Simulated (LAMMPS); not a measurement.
Molecular dynamics of a melt made from Ni (fcc), 2048 atoms, at 2250 K and 5 GPa, brought to that temperature within a few picoseconds.

Level of theory: classical MD, pair style meam, file library.meam (library.meam-Ni) (LAMMPS).

```tsv
r (Å)	g(r)
1.820	0.000
1.860	0.001
1.900	0.006
1.940	0.018
1.980	0.048
2.020	0.117
2.060	0.233
2.100	0.446
2.140	0.693
2.180	1.08
2.220	1.47
2.260	1.86
2.300	2.22
2.340	2.57
2.380	2.89
2.420	3.00
2.460	3.01
2.500	2.93
2.540	2.69
2.580	2.43
2.620	2.08
2.660	1.68
2.700	1.38
2.740	1.12
2.780	0.991
2.820	0.849
2.860	0.789
2.900	0.754
2.940	0.721
2.980	0.691
3.020	0.727
3.060	0.714
3.100	0.743
3.140	0.729
3.180	0.731
3.220	0.736
3.260	0.708
3.300	0.728
3.340	0.714
3.380	0.700
3.420	0.714
3.460	0.706
3.500	0.707
3.540	0.726
3.580	0.717
3.620	0.721
3.660	0.703
3.700	0.716
3.740	0.727
3.780	0.738
3.820	0.761
3.860	0.772
3.900	0.786
3.940	0.804
3.980	0.828
4.020	0.862
4.060	0.903
4.100	0.925
4.140	0.951
4.180	0.999
4.220	1.05
4.260	1.08
4.300	1.11
4.340	1.15
4.380	1.17
4.420	1.22
4.460	1.24
4.500	1.28
4.540	1.31
4.580	1.30
4.620	1.33
4.660	1.33
4.700	1.32
4.740	1.31
4.780	1.27
4.820	1.25
4.860	1.23
4.900	1.17
4.940	1.13
4.980	1.09
5.020	1.05
5.060	1.02
5.100	0.974
5.140	0.931
5.180	0.922
5.220	0.898
5.260	0.886
5.300	0.865
5.340	0.874
5.380	0.855
5.420	0.862
5.460	0.847
5.500	0.860
5.540	0.862
5.580	0.860
5.620	0.870
5.660	0.873
5.700	0.866
5.740	0.873
5.780	0.876
5.820	0.889
5.860	0.901
```

The data show:
- state found: liquid
- first peak of g(r): 2.44 Å, height 3.0
- coordination number: 13.0 (counted to 3.38 Å; g(r) has a broad flat floor there instead of a sharp minimum, so the count depends strongly on the chosen cutoff)

Caution: the potential MEAM library.meam-Ni is a first-neighbour MEAM set with a 4 Å cutoff, used here without a parameter file and away from the static properties it was fitted to. Caution: a run this short can hold a crystal over, or a liquid under, the potential's own melting point, which these runs don't give.
